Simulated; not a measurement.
The reference is PbTe in the rock salt structure (space group Fm-3m, No. 225; a = 6.4420 Å).

One thing is altered: a negative pressure, −2 GPa.

Levels (PAW): PBEsol (420 eV, no spin-orbit coupling); r2SCAN (500 eV, without spin-orbit coupling); HSE06 (420 eV, without spin-orbit coupling).

One geometry, relaxed with PBEsol, under each level:

Notes on the quantities. electron mass: principal values; hole mass: principal values.

```json
[
 {"level": "PBEsol", "band gap": "0.75 eV", "lowest conduction level above the VBM at special points": "L 0.75 eV; W 1.69 eV; X 3.40 eV; U 3.51 eV", "electron mass": "0.10, 0.10, 0.29 mₑ (at L)", "hole mass": "0.088, 0.088, 0.45 mₑ (at L)", "pressure": "-2.01 GPa"},
 {"level": "r2SCAN", "band gap": "1.10 eV", "lowest conduction level above the VBM at special points": "L 1.10 eV; W 1.94 eV; X 3.77 eV; U 3.83 eV", "electron mass": "0.12, 0.12, 0.34 mₑ (at L)", "hole mass": "0.090, 0.090, 0.58 mₑ (at L)", "pressure": "-0.31 GPa"},
 {"level": "HSE06", "band gap": "[?]", "lowest conduction level above the VBM at special points": "[?]", "electron mass": "–", "hole mass": "–", "pressure": "–"}
]
```

Question: Give the withheld HSE06 results.

Answer: 
- HSE06, band gap: 1.21 eV
- HSE06, lowest conduction level above the VBM at special points: L 1.21 eV; W 2.16 eV; X 3.89 eV; Γ 4.70 eV

Single points use the geometry relaxed with PBEsol. Their cutoffs differ, which shifts pressures a little. The hybrid gap comes from the SCF mesh plus the semilocal run's edge points and a few special points and is an upper bound. Spin-orbit coupling, missing from the scalar runs, can matter with Pb and Te. Load acts through the strain it causes; cell and atoms are relaxed under it. Effective masses come from finite differences of ±0.01 Å⁻¹. Stability against distortions was not tested.
